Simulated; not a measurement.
## CsI, thickness series

The parent structure is CsI in the CsCl type structure (space group Pm-3m, No. 221; a = 4.6669 Å). Axes: x, y, z lie along the cube axes.

Free-standing slabs (2 atom(s) a layer) normal to [110] with 15 Å of vacuum; in-plane cell held at bulk.

Level of theory: PBE/PAW, scalar-relativistic without spin-orbit coupling.

Notes on the quantities. excess energy per area of both faces: slab less bulk energy over the cell's area: twice a surface energy; layer's space group: with vacuum.

| change | excess energy per area of both faces | layer's space group | band gap | thickness between the outermost nuclei |
|---|---|---|---|---|
| base | – | – | 3.69 eV | – |
| 1 layer | – | Pmmm (No. 47) | 2.70 eV | – |
| 2 layers | 0.20 J/m² | Pmma (No. 51) | 3.44 eV | 3.29 Å |
| 3 layers | 0.21 J/m² | Pmmm (No. 47) | 3.28 eV | 6.58 Å |
| 4 layers | 0.21 J/m² | Pmma (No. 51) | 3.36 eV | 9.88 Å |
| 5 layers | 0.21 J/m² | Pmmm (No. 47) | 3.36 eV | 13.19 Å |
| 6 layers | 0.21 J/m² | Pmma (No. 51) | 3.37 eV | 16.48 Å |
| 7 layers | 0.21 J/m² | Pmmm (No. 47) | 3.38 eV | 19.78 Å |

The excess energy carries the mismatch between the slab's and the bulk's meshes. With I present, leaving out spin-orbit coupling can change the band edges. No phonon test of stability was made.
